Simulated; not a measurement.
**C, response to strain**

Take C in the diamond structure (space group Fd-3m, No. 227; a = 3.560 Å) as the base. Axes: x, y, z lie along the cube axes.

Strains are applied to the cell and any free atomic positions relax.

Level of theory: r2SCAN (PAW; 500 eV plane waves; no SOC).

Notes on the quantities. pressure: mean of the normal stresses, compression positive.

| variant | gap character | band gap | pressure | shortest interatomic distance |
|---|---|---|---|---|
| base | – | 4.36 eV | 0.01 GPa | 154.2 pm |
| tensor shear ε_xy = +1.43 % | indirect, Γ → Γ–X (75 % along) | 4.24 eV | 0.42 GPa | 152.8 pm |
| tensor shear ε_xy = +2.00 % | indirect, Γ → Γ–X (88 % along) | 4.13 eV | 0.82 GPa | 152.3 pm |
| tensor shear ε_xy = +0.29 % | indirect, Γ → Γ–X (75 % along) | 4.36 eV | 0.02 GPa | 153.9 pm |
| tensor shear ε_xy = +0.57 % | indirect, Γ → Γ–X (75 % along) | 4.34 eV | 0.07 GPa | 153.6 pm |
| tensor shear ε_xy = +1.14 % | indirect, Γ → Γ–X (75 % along) | 4.28 eV | 0.27 GPa | 153.1 pm |
| tensor shear ε_xy = +0.86 % | indirect, Γ → Γ–X (75 % along) | 4.31 eV | 0.16 GPa | 153.3 pm |
| tensor shear ε_xy = +1.71 % | indirect, Γ → Γ–X (75 % along) | 4.19 eV | 0.60 GPa | 152.5 pm |

Stability against distortions was not tested. Labels are those of the standard path for the cell's own space group (Imma for the sheared cells). The k-mesh is Γ-centred 16×16×16, and the band-edge positions are resolved only to its spacing: 75 % and 88 % are neighbouring mesh points, so the step between them does not mark a sudden jump of the conduction minimum.
